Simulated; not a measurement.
In an H-capped wurtzite SiC nanowire along [0001], 48 atoms a period besides the caps, the lowest empty band has its minimum at Γ and lies 0.017 eV higher 0.0383 Å⁻¹ away along the axis.

These are PBE (plane waves to 420 eV, PAW) values and carry that method's errors. Mesh 1×1×6. No spin polarisation. Isolated but for its images some 11 Å away. An idealised model, cut from the bulk lattice. It keeps the symmetry and period of its start, so it need not be a minimum against all distortions.

Problem. Estimate the electron mass along the axis.

Solution. For a parabola ΔE = ħ²Δk²/2m, and ħ²/2mₑ = 3.810 eV Å². So m/mₑ = 3.810 × 0.0383²/0.017 = 0.33. The curvature over a step a third as long gives 0.33; the band is close to a parabola here.
